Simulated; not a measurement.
For TaS2 (R3m, No. 160; start mp-10014; the layered 3R polytype, with Ta in trigonal prisms of S), PBE (plane waves, PAW) gives:

- lattice constant a = 3.341 Å
- c axis length = 20.906 Å

What does PBE-D4 (plane waves, PAW) give for the same quantities?


- lattice constant a: 3.311 Å (shrinks by 0.9 %)
- lattice parameter c: 18.197 Å (drops by 13 %)

Changes are worked out from the printed values.

Unless a cell is named, each level is at its own relaxed cell (PBE 22.45, PBE-D4 19.20 Å³/atom).

Levels without +SOC leave out spin–orbit coupling, which shifts energies and cells of such heavy elements.

Caveats: the relaxation could not lower the start's symmetry, so the cell can be a saddle point above a distorted one (PBE, PBE-D4). The program's density-functional and Hartree–Fock values are scalar-relativistic unless marked +SOC, with PAW data made under PBE.
